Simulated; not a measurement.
Solutes at Σ11 (113) [1-10] symmetric tilt in Al (fcc). One solute atom a bicrystal cell (high coverage), four sites at most 1.3 Å from a boundary against the site farthest from both (only 3.8 Å away); the lowest of the four is given, negative where the solute is drawn in.

Candidates: one Al atom replaced by Ga; one Al atom replaced by Cu; one Al atom replaced by Na; one Al atom replaced by Li. No spin-orbit coupling.

Task: Rank these by segregation energy (lowest first), as PBE run with an electronic-structure code gives it.

Result: one Al atom replaced by Na (-0.27 eV), one Al atom replaced by Ga (-0.11 eV), one Al atom replaced by Li (-0.071 eV), one Al atom replaced by Cu (-0.025 eV)
